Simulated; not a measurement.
Subject: the surface energy of the Mo(110) slab, the mean of its two faces. Reaction: 9 Mo (bcc) → cell A.

Cell A: a slab of Mo (bcc, Im-3m) cut along (110), 9 atoms, oblique cell of 3.16 × 2.74 Å (7.1 Å²), symmetry Cmmm within 0.02 Å, 17.7 Å thick under 16 Å of vacuum, in-plane vectors held at the crystal's; planes from bottom to top: Mo × 9; all atoms within 0.5 Å of the crystal's sites, in a cell too small to show a reconstruction; spin state with PBE: run without spin, k-point mesh 18×21×1.
```
Mo
1.0
    3.16112     0.00000     0.00000
    1.58056     2.23525     0.00000
    0.00000     0.00000    33.88197
Mo
9
Direct
  0.00000   0.00000   0.23874
  0.50000   0.00000   0.30166
  0.00000   0.00000   0.36804
  0.50000   0.00000   0.43404
  0.00000   0.00000   0.50000
  0.50000   0.00000   0.56596
  0.00000   0.00000   0.63196
  0.50000   0.00000   0.69834
  0.00000   0.00000   0.76126
```

Reference: Mo (bcc, Im-3m), 1 atom in the cell, the relaxed perfect crystal repeated, atoms not moved again; spin state with PBE: run without spin, k-point mesh 18×21×20 on the run's own vectors.

Computed with an electronic-structure code (plane waves, PAW), its PAW set soft_1, cutoff 420 eV, 500 eV for r2SCAN. The structures are at rest with PBE, within the held lattices; other levels are single points on them. Neutral cells; Fermi-Dirac smearing of at most 0.10 eV in the solids, energies taken to zero width. The lattices are those relaxed with PBE, so at other levels the solids can be strained, which adds to the spread. A dispersion term (D3(BJ), or D4 for r2SCAN) was computed beside these levels and is taken off wherever the name lacks it. Space groups of crystals are read within 0.01 Å. No zero-point or thermal terms. The structures are the rest points that the relaxations reached, not proven lowest. Values are for these cell sizes.

Question: What is the computed value (PBE)?

Answer: 2.82 J/m², for 9 Mo (bcc) → cell A.

Question: What do the other levels give, and how wide is the spread?

Answer: 
| Method | value (J/m²) | less PBE |
|---|---|---|
| PBE+D3(BJ) | 3.66 | 0.84 |
| r2SCAN+D4 | 3.28 | 0.46 |

The levels shown span 0.84 J/m², from PBE (2.82) to PBE+D3(BJ) (3.66).

The program is an electronic-structure code.
